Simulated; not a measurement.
A self-consistent single point of Ga₃Hg (I4/mmm, 4 atoms in the cell) with the unnamed code.

Method of the run: PBEsol with spin-orbit coupling, PAW files made with PBE (plane waves; the unnamed code).

```
Ga3Hg
1.0
   -2.12136     2.12136     4.64407
    2.12136    -2.12136     4.64407
    2.12136     2.12136    -4.64407
Ga Hg
3 1
Cartesian
  0.00000   2.12136   2.32203
  2.12136   0.00000   2.32203
  0.00000   0.00000   4.64407
  0.00000   0.00000   0.00000
```

Reference input (self-consistent single point, DFT, PBEsol, plane waves, PAW files made with PBE): basis.ecutwfc = 420 eV; kpoints.mp_grid.grid = 7 7 7; hamiltonian.xc = pbesol; hamiltonian.pseudopotentials = {kind: paw} (the program's default PAW files); scf.occupations.method = fermi_dirac; scf.occupations.width = 0.136 eV. This run's input differs from it in these lines:

Unnamed-code input:
```diff
@@ -17,3 +17,6 @@
   xc: pbesol
-  pseudopotentials: { paw: { folder: ./paw }, kind: paw }
+  pseudopotentials: { paw: { folder: ./paw }, kind: paw_fr }
+magnetization:
+  noncollinear: true
+  spin_orbit: true
 scf:
```

Output (repeated stretches shortened):

```
SCF iter   1: F=—  HF=-24940.576334 eV  |F-HF|=—  |Δ(HF+E_count)|=         —  Δρ=5.14e-2  dr2=4.02e0  dr2_m=0.00e0 (ungated)  ethr=3.10e-3  |M|=0.00e0 ∫|m|=0.00e0 μB  |m|>n=0.0e0 m-floor=0.0e0 τ_xc=0.0e0  β_m=0.30  ⟨swp⟩=6.5  Hψ=6176  notcnv=0  defer=14
all-band conjugate gradients solve this SCF's bands
preconditioner: auto → Kerker (q_TF=auto, 2.574 Å⁻¹)
spin=Noncollinear: Kerker preconditioning applied to the charge; magnetization (m_x, m_y, m_z) channels mix plain (no charge-response kernel on spin).
   [... lines left out ...]
SCF iter   9: F=—  HF=-24939.499803 eV  |F-HF|=—  |Δ(HF+E_count)|=   1.32e-7  Δρ=2.56e-5  dr2=3.84e-7  dr2_m=0.00e0 (ungated)  ethr=1.97e-9  |M|=0.00e0 ∫|m|=0.00e0 μB  |m|>n=0.0e0 m-floor=0.0e0 τ_xc=0.0e0  β_m=0.74  ⟨swp⟩=2.0  Hψ=2407  notcnv=0  defer=70
SCF iter  10: F=-24939.499803 eV  HF=-24939.499803 eV  |F-HF|=5.82e-11  |Δ(HF+E_count)|=   4.36e-7  Δρ=5.02e-6  dr2=2.09e-8  dr2_m=0.00e0 (ungated)  ethr=1.69e-10  |M|=0.00e0 ∫|m|=0.00e0 μB  |m|>n=0.0e0 m-floor=0.0e0 τ_xc=0.0e0  ⟨swp⟩=7.0  Hψ=6287  notcnv=0
SCF 1 converged in 10 iterations: F = -24939.499803 eV  dr2 = 2.09e-8
Magnetization: |M| = 0.0000 μB,  M = (+0.0000, +0.0000, +0.0000) μB
Absolute magnetization: 0.0000 μB (∫|m|)
  site 0: m = (+0.0000, +0.0000, +0.0000) μB, |m| = 0.0000 μB  (R = 1.24 Å)
  site 1: m = (+0.0000, +0.0000, +0.0000) μB, |m| = 0.0000 μB  (R = 1.24 Å)
  site 2: m = (+0.0000, +0.0000, +0.0000) μB, |m| = 0.0000 μB  (R = 1.24 Å)
  site 3: m = (+0.0000, +0.0000, +0.0000) μB, |m| = 0.0000 μB  (R = 1.24 Å)
Free energy (F): -24939.499803 eV
Internal energy: -24939.400966 eV  (E = F + TS)
E sigma→0 (E₀):  -24939.450385 eV
Entropy (-TS):   -0.098836 eV (-24.709 meV/atom)
Fermi energy:    10.526595 eV
--- Forces (eV/Å), atoms counted from 1 ---
  atom   1  Ga    -0.00000000    -0.00000000     0.00000000
   [... zero for the other atoms too ...]
--- Stress (GPa, compression-positive) ---
       -4.124293       0.000000       0.000000
        0.000000      -4.124293       0.000000
        0.000000       0.000000      -3.903788
  P = ⅓ Tr σ = -4.0508 GPa (-40.508 kbar)
  The stress holds the Pulay correction. Without it, at fixed plane waves, as pw.x and ABINIT print it: P = -4.1102 GPa
```

The run converged in 10 iterations. Against the reference run the pressure goes from -3.69 to -4.05 GPa.

The starting cell comes from a database of computed structures (which also holds hypothetical and non-ambient phases and stackings), without a prior relaxation at this level. With a pressure of about -4 GPa the cell is away from its equilibrium volume at this level. The unnamed code's pressure includes its estimate of the finite-basis (Pulay) stress.
